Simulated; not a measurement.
The reference is W in the bcc (W type) structure (space group Im-3m, No. 229; a = 3.1838 Å; relaxed with 0.1 eV smearing). Axes: x, y, z lie along the cube axes.

Method: PBE, without spin-orbit coupling.

Before the change:

| Property | Value |
|---|---|
| Shortest interatomic distance | 2.757 Å |
| Pressure | 0.0 GPa |

It is then changed as follows: biaxial strain −0.50 %, plane normal [001], relaxed out of plane (Cartesian); in-plane vectors clamped, the third vector and the atoms free.

What happens to the shortest interatomic distance, pressure, energy relative to the base and out-of-plane strain?

The shortest interatomic distance decreases by 0.0055 Å, from 2.757 Å to 2.752 Å; the pressure (mean of the normal stresses, compression positive) goes from zero to 1.9 GPa; the energy grows by 1.4 meV/atom; the out-of-plane strain is +0.40 %.

Stability against distortions was not tested. The final runs are not spin-polarised.
